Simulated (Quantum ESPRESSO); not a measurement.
# Quantum ESPRESSO run on Mn3Si (Fm-3m, 4 atoms in the cell): self-consistent single point

Method: LDA (PZ), GBRV 1.5 ultrasoft (LDA) pseudopotentials (plane waves; Quantum ESPRESSO).

Input:

```fortran
&CONTROL
 calculation = 'scf',
 outdir = './tmp',
 pseudo_dir = './',
 tprnfor = .true.,
 tstress = .true.,
/
&SYSTEM
 ibrav = 2,
 celldm(1) = 10.66531189,
 nat = 4,
 ntyp = 2,
 ecutwfc = 50,
 ecutrho = 400,
 occupations = 'smearing',
 smearing = 'fd',
 degauss = 0.0073499,
 nspin = 2,
 starting_magnetization(1) = 0.267,
/
&ELECTRONS
 conv_thr = 1.0d-10,
 mixing_beta = 0.3,
/
ATOMIC_SPECIES
Mn    54.9380  mn_lda_v1.5.uspp.F.UPF
Si    28.0850  si_lda_v1.uspp.F.UPF
ATOMIC_POSITIONS {angstrom}
Mn   -1.41096000    1.41096000    1.41096000
Mn   -4.23288000    4.23288000    4.23288000
Mn   -2.82192000    2.82192000    2.82192000
Si    0.00000000    0.00000000    0.00000000
K_POINTS {automatic}
7 7 7  0 0 0
```

Log, with long lists cut:

```
     G-vector sticks info
     --------------------
     sticks:   dense  smooth     PW     G-vecs:    dense   smooth      PW
     Sum        1561     769    241                40857    14361    2421

     bravais-lattice index     =            2
     lattice parameter (alat)  =      10.6653  a.u.
     unit-cell volume          =     303.2918 (a.u.)^3
     number of atoms/cell      =            4
     number of atomic types    =            2
     number of electrons       =        49.00
     number of Kohn-Sham states=           30
     kinetic-energy cutoff     =      50.0000  Ry
     charge density cutoff     =     400.0000  Ry
     scf convergence threshold =      1.0E-10
     mixing beta               =       0.3000
     number of iterations used =            8  plain     mixing
     Exchange-correlation= SLA  PZ   NOGX NOGC
                           (   1   1   0   0   0   0   0)

     crystal axes: (cart. coord. in units of alat)
               a(1) = (  -0.500000   0.000000   0.500000 )
               a(2) = (   0.000000   0.500000   0.500000 )
               a(3) = (  -0.500000   0.500000   0.000000 )

     reciprocal axes: (cart. coord. in units 2 pi/alat)
               b(1) = ( -1.000000 -1.000000  1.000000 )
               b(2) = (  1.000000  1.000000  1.000000 )
               b(3) = ( -1.000000  1.000000 -1.000000 )

     ./mn_lda_v1.5.uspp.F.UPF
     Pseudo is Ultrasoft + core correction, Zval = 15.0
     Using radial grid of  859 points,  6 beta functions with:
     Q(r) pseudized with  8 coefficients,  rinner =    0.950   0.950   0.950
                                                       0.950   0.950

     ./si_lda_v1.uspp.F.UPF
     Pseudo is Ultrasoft + core correction, Zval =  4.0
     Using radial grid of  899 points,  6 beta functions with:
     Q(r) pseudized with  8 coefficients,  rinner =    0.900   0.900   0.900
                                                       0.900   0.900

     atomic species   valence    mass     pseudopotential
     Mn               15.00    54.93800     Mn( 1.00)
     Si                4.00    28.08500     Si( 1.00)

     Starting magnetic structure
     atomic species   magnetization
     Mn              0.267
     Si              0.000

     48 Sym. Ops., with inversion, found

   Cartesian axes

     site n.     atom                  positions (alat units)
         1        Mn     tau(   1) = (  -0.2500000   0.2500000   0.2500000  )
         2        Mn     tau(   2) = (  -0.7500000   0.7500000   0.7500000  )
         3        Mn     tau(   3) = (  -0.5000000   0.5000000   0.5000000  )
         4        Si     tau(   4) = (   0.0000000   0.0000000   0.0000000  )

     number of k points=    20  Fermi-Dirac smearing, width (Ry)=  0.0073
                       cart. coord. in units 2pi/alat
        k(    1) = (   0.0000000   0.0000000   0.0000000), wk =   0.0029155
        k(    2) = (  -0.1428571   0.1428571  -0.1428571), wk =   0.0233236
        k(    3) = (  -0.2857143   0.2857143  -0.2857143), wk =   0.0233236
   [... 17 lines left out ...]

     Dense  grid:    40857 G-vectors     FFT dimensions: (  50,  50,  50)

     Smooth grid:    14361 G-vectors     FFT dimensions: (  36,  36,  36)

     Initial potential from superposition of free atoms

     starting charge      47.4992, renormalised to      49.0000

     Self-consistent Calculation

     iteration #  1     ecut=    50.00 Ry     beta= 0.30
     Davidson diagonalization with overlap
     ethr =  1.00E-02,  avg # of iterations =  2.8

     total energy              =    -642.35095763 Ry
     estimated scf accuracy    <       4.20835005 Ry

     total magnetization       =     4.87 Bohr mag/cell
     absolute magnetization    =     5.12 Bohr mag/cell

     iteration #  2     ecut=    50.00 Ry     beta= 0.30
     Davidson diagonalization with overlap
     ethr =  8.59E-03,  avg # of iterations =  3.0

     total energy              =    -642.92280993 Ry
     estimated scf accuracy    <       0.90517624 Ry

     total magnetization       =     6.33 Bohr mag/cell
     absolute magnetization    =     6.57 Bohr mag/cell

     iteration #  3     ecut=    50.00 Ry     beta= 0.30
     Davidson diagonalization with overlap
     ethr =  1.85E-03,  avg # of iterations =  4.8

     total energy              =    -642.93666230 Ry
     estimated scf accuracy    <       4.80238841 Ry

     total magnetization       =     6.68 Bohr mag/cell
     absolute magnetization    =     6.78 Bohr mag/cell

   [... 25 blocks of this kind left out ...]

     iteration # 29     ecut=    50.00 Ry     beta= 0.30
     Davidson diagonalization with overlap
     ethr =  7.19E-12,  avg # of iterations =  4.4

     total energy              =    -643.31194967 Ry
     estimated scf accuracy    <          7.2E-10 Ry

     total magnetization       =     1.25 Bohr mag/cell
     absolute magnetization    =     3.14 Bohr mag/cell

     iteration # 30     ecut=    50.00 Ry     beta= 0.30
     Davidson diagonalization with overlap
     ethr =  1.48E-12,  avg # of iterations =  4.2

     Magnetic moment per site  (integrated on atomic sphere of radius R)
     atom   1 (R=0.179)  charge= 13.3723  magn= -0.4408
     atom   2 (R=0.179)  charge= 13.3723  magn= -0.4408
     atom   3 (R=0.179)  charge= 13.2967  magn=  2.0569
     atom   4 (R=0.179)  charge=  2.1069  magn=  0.0240

     End of self-consistent calculation

 ------ SPIN UP ------------

          k = 0.0000 0.0000 0.0000 (  1837 PWs)   bands (ev):

   -62.0966 -60.4075 -60.3783 -31.2271 -31.2271 -31.2271 -29.6213 -29.6213
   -29.6213 -29.5045 -29.5045 -29.5045   6.3733  13.6046  13.6046  13.7301
    13.7301  13.7301  14.9741  14.9741  14.9741  17.6178  17.6178  18.1582
    18.1582  18.1582  18.8265  18.8265  21.3628  22.4504

          k =-0.1429 0.1429-0.1429 (  1829 PWs)   bands (ev):

   -62.0960 -60.4065 -60.3800 -31.2287 -31.2287 -31.2273 -29.6150 -29.6150
   -29.6111 -29.5160 -29.5093 -29.5093   6.6526  13.3163  13.3163  13.3873
    14.2501  14.2501  14.8720  14.9613  14.9613  17.5678  17.5678  17.8155
    17.9375  17.9375  18.7718  18.7718  21.2897  22.0870

   [... 18 blocks of this kind left out ...]

 ------ SPIN DOWN ----------

          k = 0.0000 0.0000 0.0000 (  1837 PWs)   bands (ev):

   -60.8944 -60.8538 -59.7681 -30.0794 -30.0794 -30.0794 -30.0112 -30.0112
   -30.0112 -28.9474 -28.9474 -28.9474   6.4288  13.5739  13.5739  13.5739
    14.0199  14.0199  16.0451  16.0451  16.0451  17.8416  17.8416  17.8416
    18.4833  18.4833  19.0191  19.0191  21.6028  22.2704

          k =-0.1429 0.1429-0.1429 (  1829 PWs)   bands (ev):

   -60.8918 -60.8554 -59.7692 -30.0863 -30.0784 -30.0784 -30.0146 -30.0146
   -30.0039 -28.9493 -28.9450 -28.9450   6.7064  13.2801  13.4801  13.4801
    14.3355  14.3355  15.9161  15.9738  15.9738  17.4140  17.5568  17.5568
    18.5920  18.5920  18.9679  18.9679  21.3743  22.3231

   [... 18 blocks of this kind left out ...]

     the Fermi energy is    17.5584 ev

!    total energy              =    -643.31194967 Ry
     estimated scf accuracy    <          5.3E-11 Ry
     smearing contrib. (-TS)   =      -0.01034831 Ry
     internal energy E=F+TS    =    -643.30160136 Ry

     The total energy is F=E-TS. E is the sum of the following terms:
     one-electron contribution =    -294.31838945 Ry
     hartree contribution      =     175.24768848 Ry
     xc contribution           =     -83.22228367 Ry
     ewald contribution        =    -441.00861671 Ry

     total magnetization       =     1.25 Bohr mag/cell
     absolute magnetization    =     3.14 Bohr mag/cell

     convergence has been achieved in  30 iterations

     Forces acting on atoms (cartesian axes, Ry/au):

     atom    1 type  1   force =    -0.00000000    0.00000000    0.00000000
   [... zero for the other atoms too ...]

     Total force =     0.000000     Total SCF correction =     0.000000

          total   stress  (Ry/bohr**3)                   (kbar)     P=     -177.07
  -0.00120372  -0.00000000  -0.00000000         -177.07       -0.00       -0.00
  -0.00000000  -0.00120372   0.00000000           -0.00     -177.07        0.00
  -0.00000000   0.00000000  -0.00120372           -0.00        0.00     -177.07

   JOB DONE.
```

The run converged in 30 iterations.

The starting cell comes from a database of computed structures (which also holds hypothetical and non-ambient phases and stackings), without a prior relaxation at this level. The magnetic order is the one reached from the typed start; others were not searched systematically. With a pressure of about -18 GPa the cell is away from its equilibrium volume at this level.

Cost on one core of a shared machine: roughly 2 min.
